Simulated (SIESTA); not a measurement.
SIESTA run on MgF2 (P4_2/mnm, 6 atoms in the cell): relaxation of cell and atoms.

Level of theory: GGA PBE, numerical atomic orbitals DZP, PseudoDojo PBE standard norm-conserving potentials (rewritten from UPF to PSML) (SIESTA).

```
CELL_PARAMETERS angstrom
      4.64381     0.00000     0.00000
      0.00000     4.64381     0.00000
      0.00000     0.00000     3.06668
ATOMIC_POSITIONS crystal
  Mg 0.50000 0.50000 0.50000
  Mg 0.00000 0.00000 0.00000
  F  0.69708 0.69708 0.00000
  F  0.30292 0.30292 0.00000
  F  0.80292 0.19708 0.50000
  F  0.19708 0.80292 0.50000
```

Reference input (self-consistent single point, DFT, GGA PBE, numerical atomic orbitals DZP, PseudoDojo PBE standard norm-conserving potentials (rewritten from UPF to PSML)): XC.functional = GGA; XC.authors = PBE; potentials = PseudoDojo PBE standard; PAO.BasisSize = DZP; PAO.EnergyShift = 0.005 Ry; MeshCutoff = 400 Ry; kgrid.MonkhorstPack = 6 6 9; OccupationFunction = FD; ElectronicTemperature = 10 K; MaxSCFIterations = 150; SCF.Mixer.Method = Pulay; SCF.Mixer.Weight = 0.2. This run's input differs from it in these lines:

```diff
@@ -30,3 +30,3 @@
 PAO.EnergyShift              0.005 Ry
-MeshCutoff                   400 Ry
+MeshCutoff                   560 Ry
 %block kgrid.MonkhorstPack
@@ -45,2 +45,7 @@
 Diag.ParallelOverK           true
+MD.TypeOfRun                 Broyden
+MD.Steps                     40
+MD.MaxForceTol               0.02 eV/Ang
+MD.VariableCell              true
+MD.MaxStressTol              0.05 GPa
 WriteForces                  true
```

Log, with long lists cut:

```
        iscf     Eharris(eV)        E_KS(eV)     FreeEng(eV)     dDmax    Ef(eV) dHmax(eV)
   scf:    1    -5919.373521    -5923.417313    -5923.417313  1.683487 -6.184979  5.234699
   scf:    2    -5925.988815    -5924.822219    -5924.822219  0.142902 -6.515203  3.269372
   scf:    3    -5925.620293    -5925.411055    -5925.411055  0.179697 -7.115836  1.274937
   scf:    4    -5925.416727    -5925.419166    -5925.419166  0.030026 -7.746192  0.264983
   scf:    5    -5925.375388    -5925.408381    -5925.408381  0.044078 -7.731626  0.452712
   scf:    6    -5925.431997    -5925.423869    -5925.423869  0.023737 -7.732877  0.047107
   scf:    7    -5925.423770    -5925.423960    -5925.423960  0.004661 -7.731328  0.032484
   scf:    8    -5925.424064    -5925.424038    -5925.424038  0.002086 -7.732239  0.002365
   scf:    9    -5925.424039    -5925.424039    -5925.424039  0.000122 -7.732360  0.000175
   scf:   10    -5925.424039    -5925.424039    -5925.424039  0.000010 -7.732349  0.000002
SCF Convergence by DM+H criterion
max |DM_out - DM_in|         :     0.0000099049
max |H_out - H_in|      (eV) :     0.0000017564
SCF cycle converged after 10 iterations

Using DM_out to compute the final energy and forces

siesta: E_KS(eV) =            -5925.4240

siesta: E_KS - E_eggbox =     -5925.4240

siesta: Atomic forces (eV/Ang):
     1    0.000000   -0.000000    0.000000
     2   -0.000000   -0.000000    0.000000
     3   -0.026498   -0.026498    0.000000
     4    0.026498    0.026498    0.000000
     5    0.026498   -0.026498   -0.000000
     6   -0.026498    0.026498   -0.000000
   Tot   -0.000000   -0.000000    0.000000
   Max    0.026498
   Res    0.017665    sqrt( Sum f_i^2 / 3N )
   Max    0.026498    constrained

   [... lines left out ...]
siesta: Pressure (static):         34.26116697  kBar
siesta: Pressure (total):         34.26116697  kBar
No target stress found, assuming hydrostatic MD.TargetPressure.
Target stress (kBar)
outcell: Cell volume (Ang**3)        :     68.2854
        iscf     Eharris(eV)        E_KS(eV)     FreeEng(eV)     dDmax    Ef(eV) dHmax(eV)
siesta: Pressure (static):         -0.07127943  kBar
siesta: Pressure (total):         -0.07127943  kBar
outcell: Cell volume (Ang**3)        :     68.2854
siesta: FreeEng =     -5925.451006
   [... lines left out ...]
siesta:     0.000061    0.000000   -0.000000
siesta:     0.000000    0.000061    0.000000
siesta:    -0.000000    0.000000    0.000011

siesta: Cell volume =         68.285368 Ang**3

siesta: Pressure (static):
siesta:                Solid            Molecule  Units
siesta:          -0.00000048         -0.00000048  Ry/Bohr**3
siesta:          -0.00004449         -0.00004394  eV/Ang**3
siesta:          -0.07127943         -0.07040218  kBar
```

The run converged. 

Summary of the result:
| Property | Result |
|---|---|
| Free energy E − TS | -5925.4510 eV |
| Top of the valence band (on the code's own zero) | -8.84 eV |
| Gap on the k-point mesh | 6.61 eV |
| Pressure | -0.01 GPa |
| Final cell | a = b = 4.6765 Å, c = 3.1223 Å, α = β = γ = 90.00° |
| Final volume per atom | 11.38 Å³ |
| Relaxation steps | 11 |

The starting cell comes from a database of computed structures (which also holds hypothetical and non-ambient phases and stackings), without a prior relaxation at this level. Its lattice was rescaled by a random factor within 2.5 % of one. Values carry the incompleteness of an atom-centred basis.

Cost on one core of a shared machine: roughly 5 min.
